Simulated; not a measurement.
Start of a relaxation of Al-slab on WSe2 (a run towards one local minimum of the spacing) (WSe2 trigonal-prismatic (1H); the planes next to the gap being Se below and Al above; layers strained to one cell):

```
CELL_PARAMETERS angstrom
      8.69255     0.00000     0.00000
     -4.34628     7.52797     0.00000
      0.00000     0.00000    31.22300
ATOMIC_POSITIONS crystal
  Se 0.23809 0.04762 0.28825
  Se 0.38095 0.47619 0.28825
  Se 0.52381 0.90476 0.28825
  Se 0.66667 0.33333 0.28825
  Se 0.80952 0.76190 0.28825
  Se 0.95238 0.19048 0.28825
  Se 0.09524 0.61905 0.28825
  W  0.19048 0.23809 0.34206
  W  0.33333 0.66667 0.34206
  W  0.47619 0.09524 0.34206
  W  0.61905 0.52381 0.34206
  W  0.76191 0.95238 0.34206
  W  0.90476 0.38095 0.34206
  W  0.04762 0.80952 0.34206
  Se 0.23809 0.04762 0.39586
  Se 0.38095 0.47619 0.39586
  Se 0.52381 0.90476 0.39586
  Se 0.66667 0.33333 0.39586
  Se 0.80952 0.76190 0.39586
  Se 0.95238 0.19048 0.39586
  Se 0.09524 0.61905 0.39586
  Al 0.00000 0.00000 0.48874
  Al 0.00000 0.33333 0.48874
  Al 0.00000 0.66667 0.48874
  Al 0.33333 0.00000 0.48874
  Al 0.33333 0.33333 0.48874
  Al 0.33333 0.66667 0.48874
  Al 0.66667 0.00000 0.48874
  Al 0.66667 0.33333 0.48874
  Al 0.66667 0.66667 0.48874
  Al 0.11111 0.22222 0.56308
  Al 0.11111 0.55556 0.56308
  Al 0.11111 0.88889 0.56308
  Al 0.44444 0.22222 0.56308
  Al 0.44444 0.55556 0.56308
  Al 0.44444 0.88889 0.56308
  Al 0.77778 0.22222 0.56308
  Al 0.77778 0.55556 0.56308
  Al 0.77778 0.88889 0.56308
  Al 0.22222 0.11111 0.63741
  Al 0.22222 0.44444 0.63741
  Al 0.22222 0.77778 0.63741
  Al 0.55556 0.11111 0.63741
  Al 0.55556 0.44444 0.63741
  Al 0.55556 0.77778 0.63741
  Al 0.88889 0.11111 0.63741
  Al 0.88889 0.44444 0.63741
  Al 0.88889 0.77778 0.63741
  Al 0.00000 0.00000 0.71175
  Al 0.00000 0.33333 0.71175
  Al 0.00000 0.66667 0.71175
  Al 0.33333 0.00000 0.71175
  Al 0.33333 0.33333 0.71175
  Al 0.33333 0.66667 0.71175
  Al 0.66667 0.00000 0.71175
  Al 0.66667 0.33333 0.71175
  Al 0.66667 0.66667 0.71175
```

Calculation: PBE+D3(BJ) (plane waves to 420 eV, PAW). Spin–orbit coupling is left out. Its k-point mesh 5×5×1, Fermi–Dirac width 0.05 eV. A dipole correction is on.

Held fixed: the whole cell; x and y of atoms 40, 41, 42, 43, 44, 45, 46, 47, 48, 49, 50, 51, 52, 53, 54, 55, 56, 57 are held; free forces relaxed under 0.02 eV/Å.

Problem. What does it relax into, and how much energy is released?

Solution. The energy falls by 0.243 eV, and the end has space group P3, which the start had and the run cannot lower; the largest move of an atom within the cell is 0.142 Å (Al49).

```
CELL_PARAMETERS angstrom
      8.69255     0.00000     0.00000
     -4.34628     7.52797     0.00000
      0.00000     0.00000    31.22300
ATOMIC_POSITIONS crystal
  Se 0.23794 0.04731 0.29033
  Se 0.38063 0.47607 0.29029
  Se 0.52393 0.90456 0.29029
  Se 0.66667 0.33333 0.29036
  Se 0.80937 0.76206 0.29033
  Se 0.95269 0.19063 0.29033
  Se 0.09544 0.61937 0.29029
  W  0.19083 0.23807 0.34430
  W  0.33333 0.66667 0.34428
  W  0.47601 0.09460 0.34421
  W  0.61859 0.52399 0.34421
  W  0.76193 0.95276 0.34430
  W  0.90540 0.38141 0.34421
  W  0.04724 0.80917 0.34430
  Se 0.23815 0.04646 0.39861
  Se 0.38103 0.47564 0.39867
  Se 0.52436 0.90539 0.39867
  Se 0.66667 0.33333 0.39817
  Se 0.80831 0.76185 0.39861
  Se 0.95354 0.19169 0.39861
  Se 0.09461 0.61897 0.39867
  Al 0.00000 0.00000 0.49150
  Al 0.00057 0.33606 0.49051
  Al 0.00087 0.66938 0.49054
  Al 0.33549 0.99943 0.49051
  Al 0.33062 0.33149 0.49054
  Al 0.33333 0.66667 0.49143
  Al 0.66851 0.99913 0.49054
  Al 0.66667 0.33333 0.48853
  Al 0.66394 0.66451 0.49051
  Al 0.10998 0.22256 0.56336
  Al 0.11073 0.55705 0.56302
  Al 0.11258 0.89002 0.56336
  Al 0.44495 0.22212 0.56290
  Al 0.44295 0.55368 0.56302
  Al 0.44632 0.88927 0.56302
  Al 0.77788 0.22284 0.56290
  Al 0.77716 0.55505 0.56290
  Al 0.77744 0.88742 0.56336
  Al 0.22222 0.11111 0.63449
  Al 0.22222 0.44444 0.63465
  Al 0.22222 0.77778 0.63465
  Al 0.55556 0.11111 0.63464
  Al 0.55556 0.44444 0.63464
  Al 0.55556 0.77778 0.63465
  Al 0.88889 0.11111 0.63449
  Al 0.88889 0.44444 0.63464
  Al 0.88889 0.77778 0.63449
  Al 0.00000 0.00000 0.70720
  Al 0.00000 0.33333 0.70734
  Al 0.00000 0.66667 0.70734
  Al 0.33333 0.00000 0.70734
  Al 0.33333 0.33333 0.70734
  Al 0.33333 0.66667 0.70755
  Al 0.66667 0.00000 0.70734
  Al 0.66667 0.33333 0.70728
  Al 0.66667 0.66667 0.70734
```
